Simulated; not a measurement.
The reference is Mg in the hcp (Mg type) structure (space group P6_3/mmc, No. 194; a = 3.1862 Å, c = 5.2235 Å).

The values are results of PBE, scalar-relativistic without spin-orbit coupling, earlier PAW set, not measurements.

Before the change:

```
Item                   Result
-------------------  --------
Lattice parameter a  318.6 pm
c/a ratio               1.639
```

One thing is altered: full substitution Mg → Si, then cell and atoms are relaxed.

Task: Estimate the effect on the lattice parameter a and c/a ratio.

Result: The lattice parameter a falls by 49.8 pm, from 318.6 pm to 268.8 pm; the c/a ratio grows by 0.068 (1.639 → 1.707).

No phonon test of stability was made. For Si in this form, whether it has been made was not checked. This is not the structure that Si has at room temperature and ambient pressure.
